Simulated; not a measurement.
C: response to strain

Base system: C in the diamond structure (space group Fd-3m, No. 227; a = 3.5716 Å). Axes: x, y, z lie along the cube axes.

Strains are applied to the cell and any free atomic positions relax; under biaxial strain the out-of-plane vector relaxes too; under stress the whole cell relaxes.

Method: Kohn–Sham DFT with the PBE functional, run with PAW and 420 eV plane waves, spin-orbit coupling left out, earlier PAW set.

Notes on the quantities. energy relative to the base: free energy F.

```tsv
case	gap character	band gap	energy relative to the base	space group
base	indirect, Γ → Γ–X (71 % along)	4.13 eV	0 meV/atom	Fd-3m (No. 227)
biaxial strain −1.12 %, plane normal [110], relaxed out of plane	indirect, Γ → Γ–X (75 % along)	3.99 eV	+5.5 meV/atom	Imma (No. 74)
biaxial strain −4.85 %, plane normal [111], relaxed out of plane	indirect, Γ → F–Γ (17 % along)	4.01 eV	…	R-3m (No. 166)
isotropic strain +0.23 %	indirect, Γ → Γ–X (71 % along)	4.11 eV	+0.4 meV/atom	Fd-3m (No. 227)
isotropic strain +0.33 %	indirect, Γ → Γ–X (71 % along)	4.11 eV	+0.7 meV/atom	Fd-3m (No. 227)
uniaxial strain ε_yy = +5.58 %	indirect, Γ → Γ–X (75 % along)	3.34 eV	+55 meV/atom	I4_1/amd (No. 141)
uniaxial stress, 8 GPa compression along x	indirect, Γ → Γ–M (71 % along)	3.92 eV	+1.1 meV/atom	I4_1/amd (No. 141)
uniaxial stress, 8 GPa tension along x	indirect, Γ → Γ–X (75 % along)	4.01 eV	+1.1 meV/atom	I4_1/amd (No. 141)
```

### Question
Some entries are withheld; estimate them.

### Answer

- biaxial strain −4.85 %, plane normal [111], relaxed out of plane, energy relative to the base: +116 meV/atom

Beyond what the load breaks, stability against distortions was not tested. k-point labels follow each cell's own Brillouin zone.
